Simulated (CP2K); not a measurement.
Input and output of a self-consistent single point for SiC (P6_3mc, 8 atoms in the cell) (CP2K).

Method of the run: CP2K 2026.2 with PBE, GPW, DZVP-MOLOPT-SR-GTH basis, GTH-PBE potentials (GTH_POTENTIALS).

```
CELL_PARAMETERS angstrom
      3.08051     0.00000     0.00000
     -1.54025     2.66780     0.00000
      0.00000     0.00000    10.08480
ATOMIC_POSITIONS crystal
  Si 0.00000 0.00000 0.00000
  Si 0.00000 0.00000 0.50000
  Si 0.66667 0.33333 0.75018
  Si 0.33333 0.66667 0.25018
  C  0.00000 0.00000 0.81216
  C  0.00000 0.00000 0.31216
  C  0.66667 0.33333 0.56329
  C  0.33333 0.66667 0.06329
```

Reference input (self-consistent single point, DFT PBE, GPW, DZVP-MOLOPT-SR-GTH basis, GTH-PBE potentials (GTH_POTENTIALS)): CUTOFF = 400 Ry; REL_CUTOFF = 50 Ry; SMEAR/METHOD = MARZARI_VANDERBILT; SIGMA = 0.1 eV; KPOINTS/SCHEME = MONKHORST-PACK 8 8 2; GAMMA_CENTERED = T; XC_FUNCTIONAL = PBE; Si/BASIS_SET = DZVP-MOLOPT-SR-GTH; Si/POTENTIAL = GTH-PBE-q4; C/BASIS_SET = DZVP-MOLOPT-SR-GTH; C/POTENTIAL = GTH-PBE-q4; METHOD = GPW. This run's input differs from it in these lines:

```diff
@@ -16,3 +16,3 @@
     &MGRID
-      CUTOFF 400
+      CUTOFF 240
       REL_CUTOFF 50
```

Output (repeated stretches shortened):

```
 SCF WAVEFUNCTION OPTIMIZATION

  Step     Update method      Time    Convergence         Total energy    Change
     1 NoMix/Diag. 0.20E+00      -     1.45619315       -39.0413590629 -3.90E+01
     2 Broy./Diag. 0.20E+00      -     0.03691651       -36.7696408230  2.27E+00
     3 Broy./Diag. 0.20E+00      -     0.12515971       -37.7404383689 -9.71E-01
     4 Broy./Diag. 0.20E+00      -     0.00452977       -38.7772873255 -1.04E+00
     5 Broy./Diag. 0.20E+00      -     0.00470884       -38.5322192302  2.45E-01
     6 Broy./Diag. 0.20E+00      -     0.00025313       -38.5231176025  9.10E-03
   [... 12 lines left out ...]
    19 Broy./Diag. 0.20E+00      -     0.00000035       -38.5861592198  1.75E-07
    20 Broy./Diag. 0.20E+00      -     0.00000024       -38.5861604931 -1.27E-06
    21 Broy./Diag. 0.20E+00      -     0.00000015       -38.5861615520 -1.06E-06
    22 Broy./Diag. 0.20E+00      -     0.00000010       -38.5861612464  3.06E-07
  *** SCF run converged in    22 steps ***

  Overlap energy of the core charge distribution:               0.00000000937716
  Self energy of the core charge distribution:                -94.37200141962494
  Core Hamiltonian energy:                                     25.81878914357897
  Hartree energy:                                              42.16037953028927
  Exchange-correlation energy:                                -12.19332851003278
  Smearing free energy correction:                              0.00000000000000
  Fermi energy:                                                 0.33295815473562

  Total energy:                                               -38.58616124641232

                     Mulliken Population Analysis

 #  Atom  Element  Kind  Atomic population                           Net charge
   [... lines left out ...]

 STRESS| Analytical stress tensor [bar]
 STRESS|                        x                   y                   z
 STRESS|      x        1.73896816972E+04  -1.22578339743E+01   9.83548775102E-09
 STRESS|      y       -1.22578339743E+01   1.73757631484E+04  -3.77808860735E-03
 STRESS|      z        9.83548775102E-09  -3.77808860735E-03   2.42278304654E+04
 STRESS| 1/3 Trace                                             1.96644251036E+04
```

The run converged in 22 iterations. Against the reference run the free energy hardly moves (within 1 meV/atom), the pressure hardly changes (1.95 to 1.97 GPa), the largest force goes from 0.345 to 0.364 eV/Å and the gap on the mesh stays at 2.285 eV.

The cell is the 4H polytype of SiC, taken from a structure prototype without a prior relaxation. Values carry the incompleteness of an atom-centred basis.

Cost on one core of a shared machine: roughly 50 s.
